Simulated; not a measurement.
What uniaxial strain ε_xx = −2.62 % does to Mg2Ge

Base system: Mg$_{2}$Ge in the anti-fluorite structure (space group Fm-3m, No. 225; a = 6.421 Å). Axes: x, y, z lie along the cube axes.

It is then changed as follows: the cell is compressed by 2.62 % along x with no lateral relaxation, atoms relaxed at fixed cell.

Computed with PBE (PAW; 420 eV plane waves; no SOC). k-mesh 9×9×9 (Γ-centred); smearing 0.05 eV (Fermi–Dirac).

| quantity | base | changed | shift |
|---|---|---|---|
| volume per atom | 22.06 Å³ | 21.49 Å³ | -0.578 Å³ |
| space group | Fm-3m (No. 225) | I4/mmm (No. 139) | – |
| shortest interatomic distance | 2.780 Å | 2.756 Å | -0.024 Å |
| energy relative to the base (free energy F) | 0 meV/atom | +5.3 meV/atom | +5.3 meV/atom |
| band gap | 0.17 eV | zero | – |
| stress (xx, yy, zz, yz, xz, xy; compression positive) (rough) | – | (3.0, 0.6, 0.6, 0.0, 0.0, 0.0) GPa | – |

Final structure:

```
Mg2Ge
1.0
    0.00000     3.21062     3.21062
    3.12651     0.00000     3.21062
    3.12651     3.21062     0.00000
Ge Mg
1 2
Direct
  0.00000   0.00000   0.00000
  0.25000   0.25000   0.25000
  0.75000   0.75000   0.75000
```

The mesh was chosen for an insulator and is coarse for the gapless case. Without a gap, meshes like the base's 9×9×9 leave anisotropic stresses uncertain by several tenths of a GPa, and small strain energies with them. Whether these cells are dynamically stable was not tested. The final runs are not spin-polarised. A zero or small gap of Mg2Ge can be the functional's error rather than a property of the material.
